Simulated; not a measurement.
Start from Ca in the fcc (Cu type) structure (space group Fm-3m, No. 225).

```yaml
crystal:
  lattice:
    - [0.00000, 2.72759, 2.72759]
    - [2.72759, 0.00000, 2.72759]
    - [2.72759, 2.72759, 0.00000]
  atoms:
    - { symbol: Ca, position: [0.00000, 0.00000, 0.00000] }
```

All numbers come from PBEsol, no spin-orbit coupling.

Before the change:

The largest site moment is 0.00 μB and the magnetic state is not spin-polarised. The lattice parameter a is 5.455 Å.

Now apply this change: full substitution Ca → Eu, then cell and atoms are relaxed.

Tabulated Pauling electronegativity and covalent radius: Ca 1.00, 1.76 Å; Eu 1.20, 1.98 Å.

Problem. Estimate the effect on the largest site moment, magnetic state and lattice parameter a.

Solution. The largest site moment goes from zero to 7.14 μB; the magnetic state becomes ferromagnetic (base: not spin-polarised); the lattice parameter a falls by 0.130 Å to 5.325 Å. This shrinkage is what PBEsol gives with no Hubbard U on the 4f shell, which semilocal functionals describe poorly. Real Eu metal is divalent and has a larger volume per atom than Ca, so the sign should not be carried over to the real metals.

Ferromagnetic order is the only one that this one-atom cell can hold, so it was not compared with antiferromagnetic ones; real Eu metal orders in a spin spiral at low temperature. The state of the 4f shell was not checked for lower solutions. Stability against distortions was not tested. For Eu in this form, whether it has been made was not checked. This is not the structure that Eu has at room temperature and ambient pressure.
